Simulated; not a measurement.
Consider this model of liquid or glassy (it is in mid-quench) Hf18O38Si. The frame is taken from the quench, at a set temperature of 2392 K (mean kinetic temperature of the ramp that ends there 2593 K), run with the CHGNet potential and a short-range wall. O atoms were pushed apart under 1.9 Å during the dynamics, to hinder bonds among them. The volume is set by the preparation, not predicted. It is a model cell: composition and starting density were chosen by hand, and all elements were melted together. The stretch lasted under a few ps.

```xyz
57
Lattice="9.0551 0.0000 0.0000 0.0000 9.0551 0.0000 0.0000 0.0000 9.0551" Properties=species:S:1:pos:R:3 pbc="T T T"
Hf     3.1137     7.6503     1.4723
Hf     8.6295     8.2675     7.9365
Hf     4.8772     4.8817     3.2537
Hf     2.6872     0.3073     7.3092
Hf     3.4742     3.6410     6.2915
Hf     5.9024     1.2494     2.2739
Hf     8.4444     4.2545     2.9038
Hf     0.7151     6.1179     5.5187
Hf     9.0053     0.2009     2.8403
Hf     2.4638     2.0234     2.9498
Hf     7.9121     2.3228     8.6852
Hf     1.0285     4.7405     0.3828
Hf     4.1716     3.5939     0.2401
Hf     7.7038     1.5892     5.3119
Hf     6.6372     6.5996     0.8982
Hf     6.9722     7.2936     4.4804
Hf     4.5394     6.6869     7.2369
Hf     6.9184     4.5070     6.8194
O      6.2906     3.1346     9.0514
O      4.7112     4.3993     7.3485
O      2.2011     8.4197     5.5552
O      5.4060     8.4566     1.5382
O      3.9906     1.4102     1.3833
O      2.8138     5.9349     6.4344
O      6.9772     2.8184     3.6313
O      2.5059     3.6832     1.8343
O      7.9832     5.0446     1.2760
O      4.4463     5.8669     1.0946
O      6.6308     5.7169     3.0415
O      3.8292     0.4528     3.9667
O      3.6740     2.0859     7.5380
O      1.6966     6.4571     1.0627
O      3.4808     6.8403     3.5565
O      1.1602     0.2004     8.4951
O      8.7136     6.9997     3.3102
O      8.7773     3.9314     7.8473
O      5.2228     6.8444     5.1352
O      0.2099     1.2963     4.2583
O      2.3059     2.4807     4.9687
O      4.3819     8.4945     6.2651
O      1.2126     4.8623     3.9305
O      7.6839     1.0825     1.6249
O      2.2720     3.9453     8.1490
O      0.5487     2.8176     1.1310
O      1.6146     0.0654     2.0116
O      6.5052     2.6763     6.4682
O      0.0518     6.4289     7.3767
O      5.2150     3.2209     2.2956
O      7.8334     0.8765     7.1074
O      3.6851     8.1429     8.5361
O      6.2744     6.7550     8.1364
O      8.1878     7.9717     5.8740
O      7.7485     5.0261     5.2209
O      4.7543     4.2822     5.0723
O      7.9072     8.0909     0.7564
O      6.6265     0.2182     4.0364
Si     3.9067     8.1387     4.7915
```

All values below come from PBE, scalar-relativistic without spin-orbit coupling (plane waves to 420 eV, PAW). Sampling: the zone centre alone; Fermi-Dirac width 0.1 eV; no spin polarisation.

Q: What static pressure (without the ions' kinetic part) does the frame have on this sampling and cutoff?

A: 3.79 GPa

Q: List the forces that the calculation returns.

A: 
```tsv
atom	Fx	Fy	Fz
Hf1	2.21	1.20	1.63
Hf2	-0.05	-1.52	0.71
Hf3	-2.32	1.33	-0.31
Hf4	2.30	1.36	-1.55
Hf5	-9.12	-2.95	-3.50
Hf6	-4.02	-0.56	1.78
Hf7	-0.50	-0.57	4.71
Hf8	2.65	1.78	-1.88
Hf9	-2.94	-6.69	-4.15
Hf10	1.77	-1.28	0.13
Hf11	2.52	-1.10	1.73
Hf12	0.93	-1.59	-1.34
Hf13	-1.40	-2.73	1.95
Hf14	-3.65	-0.95	-2.79
Hf15	-0.89	2.15	5.17
Hf16	2.51	0.45	-1.55
Hf17	-4.21	1.26	-0.82
Hf18	-0.93	-0.78	2.26
O19	-1.65	0.65	0.30
O20	6.92	5.01	6.52
O21	-1.40	-1.20	-0.20
O22	0.72	-2.53	0.53
O23	-1.33	1.42	-0.12
O24	-1.15	-0.96	-0.71
O25	3.34	0.45	1.11
O26	2.42	1.51	-0.40
O27	1.18	0.69	-3.46
O28	0.95	-1.44	-0.62
O29	-0.69	0.18	0.02
O30	0.93	1.48	-2.17
O31	0.53	-1.22	0.75
O32	-0.43	-0.35	-0.54
O33	0.32	1.35	-0.86
O34	-1.27	0.15	-0.54
O35	0.15	2.26	1.45
O36	-2.38	-0.63	-0.81
O37	-0.24	-1.48	0.93
O38	2.73	2.65	1.47
O39	1.36	0.54	-1.13
O40	1.76	1.71	3.48
O41	-2.99	-0.45	0.56
O42	1.43	2.17	-1.90
O43	1.13	1.15	1.08
O44	-3.21	0.46	0.86
O45	2.28	0.90	0.58
O46	0.60	1.83	-0.08
O47	0.84	-1.61	1.45
O48	-1.63	1.96	-1.18
O49	0.77	0.43	3.73
O50	-0.31	-1.79	0.31
O51	1.65	-1.39	-3.49
O52	-0.04	-0.85	-1.29
O53	1.82	1.46	-1.13
O54	2.09	0.19	-2.70
O55	0.93	-1.86	-1.43
O56	1.24	0.19	0.53
Si57	-4.25	-1.83	-3.06
```
(forces in eV/Å)
